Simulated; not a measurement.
Consider BiP in the zinc blende structure (space group F-43m, No. 216; a = 6.5024 Å; a hypothetical phase, not in the database extracts checked; relaxed with 0.1 eV smearing). Axes: x, y, z lie along the cube axes.

(Cell as relaxed with PBE.)

Levels (PAW): PBE (420 eV, no SOC); PBEsol (420 eV, no SOC).

Each level relaxes its own structure.

| base | PBE | PBEsol |
|---|---|---|
| volume per atom | 34.37 Å³ | 32.89 Å³ |
| lattice parameter a | 6.502 Å | 6.408 Å |
| band gap | zero | zero |

The change: uniaxial strain ε_yy = −2.01 %, all other strain components held at zero; the atoms relax in the strained cell.

```tsv
quantity	PBE	PBEsol
energy relative to the base (free energy F)	+1.8 meV/atom	[?]
stress (xx, yy, zz, yz, xz, xy; compression positive)	(0.9, 0.8, 0.9, 0.0, 0.0, 0.0) GPa	[?]
shortest interatomic distance	2.797 Å	[?]
```

Problem. Given the PBE results, estimate those of PBEsol.

Solution. 
- energy relative to the base (free energy F), PBEsol: +1.7 meV/atom
- stress (xx, yy, zz, yz, xz, xy; compression positive), PBEsol: (1.0, 0.8, 1.0, 0.0, 0.0, 0.0) GPa
- shortest interatomic distance, PBEsol: 2.756 Å

PBE's shortest interatomic distance lies 0.041 Å above PBEsol's (1.5 %). Neither level is exact; PBEsol is the comparison here, not a measurement.

At both levels the compressive stress along x and z exceeds that along the compressed axis y, so further tetragonal distortion at fixed volume lowers the energy: the cubic cell is held by symmetry and is elastically unstable. Phonons were not computed. The final runs are not spin-polarised.
